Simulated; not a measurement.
An input (DFT with r2SCAN+rVV10, PAW potentials and a 500 eV plane-wave cutoff, spin-orbit coupling left out):

Input:
```yaml
crystal:
  lattice:
    - [2.1411113732, 1.2361712277, 11.241050452]
    - [-2.1411113732, 1.2361712277, 11.241050452]
    - [0, -2.4723424553, 11.241050452]
  atoms:
    - { symbol: Te, position: [0.0592109488, 0.0592109488, 0.0592109488] }
    - { symbol: Bi, position: [0.7781948293, 0.7781948293, 0.7781948293] }
    - { symbol: Se, position: [0.5, 0.5, 0.5] }
    - { symbol: Bi, position: [0.2218051707, 0.2218051707, 0.2218051707] }
    - { symbol: Te, position: [0.9407890512, 0.9407890512, 0.9407890512] }
basis: { ecutwfc: 500, ecutrho_ratio: 4, xc_grid: 4, fft_grid_basis: typed }
kpoints: { mp_grid: { grid: [9, 9, 9] } }
hamiltonian:
  xc: r2scan
  dispersion: rvv10
  pseudopotentials: { kind: paw }
scf: { occupations: { method: fermi_dirac, width: 0.05 }, convergence: { dr2_threshold: 0.0000000005 } }
output: { forces: true, stress: true }
checkpoint: { write: state.ck, write_every: 1000 }
```

Which symmetry and how many k-points will the program report, and about how many plane waves at Γ?

Space group R-3m (ITA 166) with 12 operations, k-points 85 of 729, and 4559 plane waves at Γ.

Whether these cells are dynamically stable was not tested. The cell was made from Bi2Te2Se (space group R-3m, No. 166; a cell from a computed database, its experimental status unchecked) by this change: the layers are restacked (one layer a cell, next layer shifted by a/√3 one way, start R-3m; a/√3 is a third of the long diagonal of a hexagonal layer's cell, and shifts in brackets are in units of the in-plane vectors) and relaxed.
